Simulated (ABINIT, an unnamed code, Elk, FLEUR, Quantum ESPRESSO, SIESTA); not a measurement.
## HgS (F-43m, 2 atoms in the cell) computed with different codes at matched settings

Self-consistent single point.

```yaml
crystal:
  lattice:
    - [0.00000, 2.92500, 2.92500]
    - [2.92500, 0.00000, 2.92500]
    - [2.92500, 2.92500, 0.00000]
  atoms:
    - { symbol: Hg, position: [0.00000, 0.00000, 0.00000] }
    - { symbol: S, position: [0.25000, 0.25000, 0.25000] }
```

Shared settings, as the unnamed code writes them: kpoints.mp_grid.grid = 5 5 5; magnetization.spin_orbit = true; scf.occupations.method = fermi_dirac; scf.occupations.width = 0.01 eV. Potentials and cutoffs stand in the table.

```csv
code,model,pressure (GPa),gap on the mesh (eV),cutoff
unnamed code,"PBE with spin-orbit coupling, default PAW files",3.69,–,420 eV
Elk,"PBE, spin-orbit coupling in second variation, all-electron FP-LAPW, Elk's shipped species files, APW+lo basis with extra local orbitals",–,0.126,rgkmax 7.5
ABINIT,"PBE, spin-orbit coupling, norm-conserving pseudopotentials (PseudoDojo nc-fr-04 PBE standard)",3.67,0.111,898 eV
SIESTA,"GGA PBE with spin-orbit coupling, numerical atomic orbitals TZP, PseudoDojo PBE fully relativistic norm-conserving potentials (rewritten from UPF to PSML)",–,0.098,grid 300 Ry
FLEUR,"PBE, all-electron FLAPW (FLEUR), scalar-relativistic valence with spin-orbit coupling in second variation",–,0.128,Kmax 4.6 1/bohr
Quantum ESPRESSO,"PBE, spin-orbit coupling, PseudoDojo fully relativistic norm-conserving (PBE) pseudopotentials",3.68,0.111,70 Ry
```

A dash marks a value that a program does not give, or that is left out as unsure.

No gap is tabulated for the unnamed code: it is not read from that output, or partly filled or unconverged empty levels leave it unsure.

Gaps are read on the mesh.

The spread over the programs that give each value: pressure within 0.02 GPa; gap on the mesh within 0.030 eV.

SIESTA uses small atom-centred bases, whose incompleteness enters pressures, forces and empty levels differently from a plane-wave cutoff. Elk and FLEUR treat all electrons, but the usual bases taken here (sphere radii, linearisation, local orbitals, empty states) were not tested for convergence, so the values are no reference for the others.

The starting cell has typed, rounded lattice constants, without a prior relaxation at this level.

Keys are those of the unnamed code.
